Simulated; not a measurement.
Cell and atoms of amorphous Ta28B8N14: The frame is taken from the quench, at a set temperature of 300 K (mean kinetic temperature of the stretch 369 K), run with the CHGNet potential and a short-range wall. N atoms were pushed apart under 1.9 Å during the dynamics, to hinder bonds among them. The volume is set by the preparation, not predicted. It is a model cell: composition and starting density were chosen by hand, and all elements were melted together. Formal charges leave 122 electrons over. Levels lie close to the Fermi energy in this frame, and no moments were tried. The stretch lasted under a few ps.

```yaml
crystal:
  lattice:
    - [8.47266, 0.00000, 0.00000]
    - [0.00000, 8.47266, 0.00000]
    - [0.00000, 0.00000, 8.47266]
  atoms:
    - { symbol: Ta, position: [0.74788, 0.58939, 0.98141] }
    - { symbol: Ta, position: [0.05705, 0.87967, 0.94234] }
    - { symbol: Ta, position: [0.49811, 0.42125, 0.71732] }
    - { symbol: Ta, position: [0.73253, 0.95329, 0.08063] }
    - { symbol: Ta, position: [0.80715, 0.41486, 0.31755] }
    - { symbol: Ta, position: [0.07982, 0.16921, 0.52026] }
    - { symbol: Ta, position: [0.38424, 0.48345, 0.02986] }
    - { symbol: Ta, position: [0.11892, 0.50259, 0.45292] }
    - { symbol: Ta, position: [0.85302, 0.74474, 0.34587] }
    - { symbol: Ta, position: [0.45565, 0.72713, 0.83752] }
    - { symbol: Ta, position: [0.84479, 0.46231, 0.67736] }
    - { symbol: Ta, position: [0.49264, 0.75086, 0.21083] }
    - { symbol: Ta, position: [0.25511, 0.21458, 0.81798] }
    - { symbol: Ta, position: [0.17421, 0.88523, 0.28630] }
    - { symbol: Ta, position: [0.58821, 0.01802, 0.77873] }
    - { symbol: Ta, position: [0.37975, 0.99959, 0.02224] }
    - { symbol: Ta, position: [0.04550, 0.56293, 0.12250] }
    - { symbol: Ta, position: [0.77800, 0.07567, 0.42515] }
    - { symbol: Ta, position: [0.17226, 0.84172, 0.59527] }
    - { symbol: Ta, position: [0.26391, 0.23580, 0.20706] }
    - { symbol: Ta, position: [0.61630, 0.26390, 0.02312] }
    - { symbol: Ta, position: [0.44528, 0.12746, 0.49794] }
    - { symbol: Ta, position: [0.95632, 0.23270, 0.09177] }
    - { symbol: Ta, position: [0.46040, 0.45161, 0.36447] }
    - { symbol: Ta, position: [0.84022, 0.80880, 0.68315] }
    - { symbol: Ta, position: [0.54989, 0.79608, 0.51973] }
    - { symbol: Ta, position: [0.88510, 0.14987, 0.79537] }
    - { symbol: Ta, position: [0.15295, 0.56054, 0.80599] }
    - { symbol: B, position: [0.26267, 0.71571, 0.04665] }
    - { symbol: B, position: [0.25793, 0.61440, 0.24706] }
    - { symbol: B, position: [0.34253, 0.61789, 0.60516] }
    - { symbol: B, position: [0.66349, 0.56835, 0.50619] }
    - { symbol: B, position: [0.31782, 0.69435, 0.42218] }
    - { symbol: B, position: [0.35848, 0.96728, 0.71375] }
    - { symbol: B, position: [0.65818, 0.35158, 0.50801] }
    - { symbol: B, position: [0.67991, 0.22712, 0.65674] }
    - { symbol: N, position: [0.97389, 0.93595, 0.44971] }
    - { symbol: N, position: [0.73216, 0.18014, 0.21669] }
    - { symbol: N, position: [0.83147, 0.36817, 0.91198] }
    - { symbol: N, position: [0.38244, 0.02326, 0.26415] }
    - { symbol: N, position: [0.27088, 0.30034, 0.43818] }
    - { symbol: N, position: [0.07443, 0.34310, 0.69089] }
    - { symbol: N, position: [0.12799, 0.06022, 0.10343] }
    - { symbol: N, position: [0.15602, 0.37357, 0.00619] }
    - { symbol: N, position: [0.99976, 0.64422, 0.60529] }
    - { symbol: N, position: [0.60455, 0.49511, 0.15847] }
    - { symbol: N, position: [0.91456, 0.77737, 0.10094] }
    - { symbol: N, position: [0.69670, 0.81271, 0.87820] }
    - { symbol: N, position: [0.66070, 0.88247, 0.30929] }
    - { symbol: N, position: [0.07395, 0.02920, 0.74091] }
```

Calculation: PBE, scalar-relativistic without spin-orbit coupling (plane waves to 420 eV, PAW). Sampling: one k-point at (1/4, 1/4, 1/4); Fermi-Dirac width 0.1 eV; no spin polarisation. One k-point is coarse where levels lie close to the Fermi energy, as here: forces can move by some tenths of an eV/Å on a denser mesh.

### Question
What static pressure (without the ions' kinetic part) does the frame have on this sampling and cutoff?

### Answer
15.39 GPa

### Question
Predict the force on each atom.

### Answer

```csv
atom,Fx,Fy,Fz
Ta1,-0.12,1.80,-0.46
Ta2,2.29,0.19,-0.14
Ta3,0.21,1.11,-0.48
Ta4,0.42,-0.46,-0.20
Ta5,0.33,-0.53,-1.19
Ta6,0.72,-0.74,-0.72
Ta7,0.58,-1.10,0.50
Ta8,0.83,0.03,0.38
Ta9,0.00,-0.82,0.23
Ta10,-0.48,0.95,1.11
Ta11,0.31,-0.89,-0.46
Ta12,-0.65,0.01,-2.42
Ta13,-0.51,0.74,0.67
Ta14,0.13,0.43,-1.42
Ta15,2.95,1.61,-0.06
Ta16,-1.14,-1.96,0.51
Ta17,-0.54,0.68,-0.36
Ta18,-1.88,1.31,1.55
Ta19,-0.35,-1.06,1.64
Ta20,-0.24,-0.01,-0.28
Ta21,0.30,-0.34,-0.18
Ta22,-1.83,0.53,0.08
Ta23,0.05,-0.57,0.25
Ta24,-0.71,1.69,0.54
Ta25,-0.69,-0.92,1.21
Ta26,-1.06,0.59,0.54
Ta27,-0.88,1.84,0.34
Ta28,-0.11,-0.62,-1.10
B29,-0.24,1.34,0.26
B30,1.02,0.33,-0.56
B31,0.07,-0.53,0.11
B32,1.61,-1.12,-0.37
B33,0.60,-0.37,-0.84
B34,0.95,-0.39,-0.29
B35,-1.20,-0.40,0.75
B36,-0.63,-0.05,-0.98
N37,1.06,-0.73,0.09
N38,0.51,-0.15,-1.37
N39,-0.75,-1.34,0.92
N40,0.69,-0.09,1.20
N41,-0.28,0.50,-0.28
N42,-0.43,0.49,0.57
N43,-0.15,-0.32,-0.83
N44,0.26,-0.54,-0.16
N45,0.18,0.68,-0.30
N46,-0.36,0.17,1.04
N47,-1.37,-0.27,1.49
N48,-0.60,-0.37,-0.23
N49,0.59,0.66,0.81
N50,0.53,-0.97,-1.08
```
(forces in eV/Å)
